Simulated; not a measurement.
## As on the S site (monolayer 1H WS2 host)

Method: PBE, PAW (plane waves to 420 eV). Set-up: 48-site cell; 3×3×1 Γ-centred k-points; start: the S site; no spin–orbit coupling; not converged in cell size.

Neighbours after relaxation, in Å: of the As atom: W 2.58, W 2.58, W 2.58.

| charge | moment (μB) | largest move off a lattice site (Å) |
|---|---|---|
| 0† | quenched | 0.24 |

† Not settled in this cell: a level is filled in part, so the quenched moment may be due to the cell size and k-mesh. Only the neutral charge was run, so there is no charge-transition level to give.

Starting moments that weren't kept: charge 0 began with 1 μB and ended with 0.0.

All states together cost around 2.1 core-hours (rough).
